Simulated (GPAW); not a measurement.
Short convergence ladders for a (111) slab of Li2Se (cut from a parent of space group no. 225; 9 atoms in the cell)

```
CELL_PARAMETERS angstrom
      4.22143     0.00000     0.00000
      2.11071     3.65586     0.00000
      0.00000     0.00000    22.61700
ATOMIC_POSITIONS crystal
  Li 0.66667 0.66667 0.30950
  Li 0.33333 0.33333 0.38570
  Li 0.00000 0.00000 0.46190
  Li 0.66667 0.66667 0.53810
  Li 0.33333 0.33333 0.61430
  Li 0.00000 0.00000 0.69050
  Se 0.00000 0.00000 0.34760
  Se 0.33333 0.33333 0.50000
  Se 0.66667 0.66667 0.65240
```

Base method: LDA (Perdew-Wang 92), GPAW PAW datasets LDA (gpaw-data 1.0.1) (plane waves; GPAW).

Base settings: mode = pw; ecut = 550 eV; xc = LDA; kpts = 3 3 1; mesh shift (steps) = 0 0 0; occupations.name = fermi-dirac; occupations.width = 0.01 eV; nbands = -17; convergence.density = 1e-05 e/electron; symmetry.symmorphic = false.

The count of work is k-points × plane waves × bands × iterations; it is no time. The rows at the base settings (vacuum 14.0 Å, kpts 3 3 1, ecut 550 eV) ran with nbands = -17 (17 empty bands), the other rows with nbands = -8 and convergence.bands = -6, so work and times at the base rows don't compare evenly with their neighbours'. Core times come from one kind of shared machine, to one figure; runs under 30 s give none.

**The vacuum**

Moved along: nbands, convergence.bands.

The mesh stays at the base's, so the ladder's end is converged at best in this setting alone.

Only quantities that move along the ladder and can be compared are tabulated; the gap is left out on so coarse a mesh.

| vacuum between outermost atoms (Å) | free energy less the last step's (meV/atom) | largest difference of a force vector from the last step's (eV/Å) | count of work / last | core time / last (rough) |
|---|---|---|---|---|
| 3.0 | -21.99 | 0.231 | 0.24 | – |
| 4.0 | -4.26 | 0.056 | 0.32 | – |
| 5.0 | -0.45 | 0.009 | 0.33 | – |
| 6.0 | 0.11 | 0.002 | 0.37 | – |
| 7.0 | 0.09 | 0.002 | 0.33 | – |
| 8.0 | 0.05 | 0.001 | 0.36 | – |
| 10.0 | 0.01 | 0.001 | 0.44 | – |
| 12.0 | 0.00 | 0.000 | 0.62 | 0.3 |
| 14.0 | 0.00 | 0.001 | 0.77 | 0.7 |
| 17.0 | 0.00 | 0.000 | 0.62 | 0.3 |
| 20.0 | 0.00 | 0.000 | 0.79 | 0.3 |
| 25.0 | 0.00 | 0.000 | 0.79 | 0.4 |
| 30.0 | 0.00 | 0.000 | 1.0 | 1 |

Smallest vacuum between outermost atoms (Å) that holds the free energy within 0.5 meV/atom of the last step, with all finer ones: 5.0, at 0.33 of the last step's count of work; the step before is off by 4.3 meV/atom.

Smallest vacuum between outermost atoms (Å) that holds the forces within 0.02 eV/Å of the last step, with all finer ones: 5.0, at 0.33 of the last step's count of work; the step before is off by 0.056 eV/Å.

**The k-point mesh**

Moved along: nbands, convergence.bands.

Only quantities that move along the ladder and can be compared are tabulated.

| kpts | free energy less the last step's (meV/atom) | largest difference of a force vector from the last step's (eV/Å) | count of work / last | core time / last (rough) |
|---|---|---|---|---|
| 2 2 1 | 117.53 | 0.093 | 0.051 | 0.2 |
| 3 3 1 | 14.15 | 0.021 | 0.12 | 0.3 |
| 4 4 1 | 2.43 | 0.005 | 0.10 | – |
| 5 5 1 | 0.46 | 0.002 | 0.13 | 0.1 |
| 6 6 1 | 0.10 | 0.001 | 0.21 | 0.3 |
| 7 7 1 | 0.02 | 0.001 | 0.24 | 0.2 |
| 8 8 1 | 0.01 | 0.001 | 0.26 | 0.2 |
| 9 9 1 | 0.00 | 0.001 | 0.31 | 0.2 |
| 11 11 1 | 0.00 | 0.000 | 0.53 | 0.5 |
| 12 12 1 | 0.00 | 0.000 | 0.63 | 0.4 |
| 14 14 1 | 0.00 | 0.000 | 0.68 | 0.6 |
| 17 17 1 | 0.00 | 0.000 | 1.0 | 1 |

Coarsest kpts that holds the free energy within 5 meV/atom of the last step, with all finer ones: 4 4 1, at 0.10 of the last step's count of work; the step before is off by 14 meV/atom.

Coarsest kpts that holds the forces within 0.01 eV/Å of the last step, with all finer ones: 4 4 1, at 0.10 of the last step's count of work; the step before is off by 0.021 eV/Å.

**The plane-wave cutoff**

Moved along: nbands, convergence.bands.

The mesh stays at the base's, so the ladder's end is converged at best in this setting alone.

Only quantities that move along the ladder and can be compared are tabulated; the gap is left out on so coarse a mesh.

| ecut | free energy less the last step's (meV/atom) | count of work / last | core time / last (rough) |
|---|---|---|---|
| 275 eV | 8.95 | 0.099 | – |
| 330 eV | 6.03 | 0.13 | – |
| 385 eV | 4.06 | 0.16 | – |
| 470 eV | 1.41 | 0.21 | – |
| 550 eV | 0.42 | 0.39 | 0.5 |
| 660 eV | 0.21 | 0.34 | 0.2 |
| 825 eV | 0.11 | 0.46 | 0.4 |
| 1100 eV | 0.00 | 1.0 | 1 |

Coarsest ecut that holds the free energy within 0.5 meV/atom of the last step, with all finer ones: 550 eV, at 0.39 of the last step's count of work; the step before is off by 1.4 meV/atom.

On the base run: the starting cell has typed, rounded lattice constants, without a prior relaxation at this level. The slab is cut from that crystal, and its faces are unrelaxed. Its lattice was rescaled by up to half a per cent. Spin polarisation is off, though cut faces can carry moments.

Left out of this page: 1 run of the series outside the window shown, repeating another row's setting, or not comparable.
